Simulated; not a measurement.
SnTe, response to strain

Start from SnTe in the rock salt structure (space group Fm-3m, No. 225; a = 6.2891 Å).

Strains are applied to the cell and any free atomic positions relax.

The values are results of PBEsol/PAW, spin-orbit coupling left out, not measurements.

Candidates:
(a) isotropic strain +2.00 %
(b) isotropic strain +2.50 %
(c) isotropic strain +1.50 %

Notes on the quantities. energy relative to the base: free energy F.

Question: Order them by energy relative to the base, highest first.

Answer: (b) isotropic strain +2.50 % (+24 meV/atom), (a) isotropic strain +2.00 % (+15 meV/atom), (c) isotropic strain +1.50 % (+8.9 meV/atom)

Stability against distortions was not tested. The final runs are not spin-polarised.
